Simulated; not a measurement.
A free linear chain of Ta atoms, relaxed period 4.846 Å with two equally spaced atoms in it, atoms relaxed at each strain.

```tsv
strain	energy (meV a period)	axial force (nN)
-0.015	+19.3	-0.87
+0.015	+17.3	+0.74
```

These are PBE (plane waves to 420 eV, PAW) values and carry that method's errors. Mesh 1×1×64. Collinear spin, started with parallel moments, and moments remain. Periodic along z alone, with about 11 Å of vacuum beside it. A hypothetical model. Only distortions within the start's symmetry and period were free. Pairing along the axis, which can open a gap, is among the distortions not tried. Values not marked SOC lack spin–orbit coupling. Fermi–Dirac width 0.02 eV. Buckling under compression is shut out by symmetry and the short period. Energies are free energies at a Fermi–Dirac width of 0.02 eV, from the unstrained cell.

Problem. Work out the axial stiffness dF/dε in two ways.

Solution. From the forces: (+0.74 − (-0.87))/0.030 = 53.7 nN. From the energies: (E₊ + E₋)/(ε² c) = 0.0366 eV/(0.015² × 4.846 Å) = 33.57 eV/Å = 53.8 nN. The two agree to within 1 %.
